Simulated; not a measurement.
The reference is Cd in the hcp (Mg type) structure (space group P6_3/mmc, No. 194; a = 3.016 Å, c = 5.819 Å).

Structures relaxed with PBE/PAW, no spin-orbit coupling.

Base:

Simulated powder pattern, Cu Kα, λ = 1.54184 Å (kinematic, ideal powder, no thermal factors, no anomalous dispersion; the 8 strongest lines at most, above 2 %, up to 2θ = 90°):

```tsv
2θ (°)	I/Imax (%)	hkl
30.73	39	(002)
34.33	22	(100)
37.75	100	(101)
46.74	18	(102)
59.35	25	(103)
61.49	15	(110)
70.31	20	(112)
74.45	13	(201)
```

Perturbation: a fraction x = 0.375 of the Cd sites is given to Be, ordered in a cell of 8 atoms (starting symmetry P3m1) and fully relaxed.

Starting cell:

```yaml
crystal:
  lattice:
    - [-1.37281, -2.37777, 0.00000]
    - [-1.37281, 2.37777, 0.00000]
    - [0.00000, 0.00000, -21.18931]
  atoms:
    - { symbol: Be, position: [0.66667, 0.33333, 0.81250] }
    - { symbol: Be, position: [0.66667, 0.33333, 0.56250] }
    - { symbol: Cd, position: [0.66667, 0.33333, 0.31250] }
    - { symbol: Cd, position: [0.66667, 0.33333, 0.06250] }
    - { symbol: Be, position: [0.33333, 0.66667, 0.93750] }
    - { symbol: Cd, position: [0.33333, 0.66667, 0.68750] }
    - { symbol: Cd, position: [0.33333, 0.66667, 0.43750] }
    - { symbol: Cd, position: [0.33333, 0.66667, 0.18750] }
```

### Question
Where do the lines fall after the change?

### Answer

Simulated powder pattern, Cu Kα, λ = 1.54184 Å (kinematic, ideal powder, no thermal factors, no anomalous dispersion; the 8 strongest lines at most, above 2 %, up to 2θ = 90°):

```
2θ (°)  I/Imax (%)    hkl
------  ----------  -----
28.29           65  (006)
35.45           52  (100)
36.74           42  (102)
38.30          100  (103)
40.40           83  (014)
42.97           31  (015)
56.91           53  (109)
63.65           32  (110)
```

The indices refer to each structure's own conventional cell; one index is shown for lines that coincide. The space group is now P3m1 (No. 156).

Each cell is one ordered arrangement of few atoms, which overstates ordering effects compared with a random alloy. No phonon test of stability was made. On relaxing, the cell changed shape strongly: a grew from 2.75 to 2.92 Å and c shrank from 21.19 to 18.93 Å, while the space group stayed P3m1.
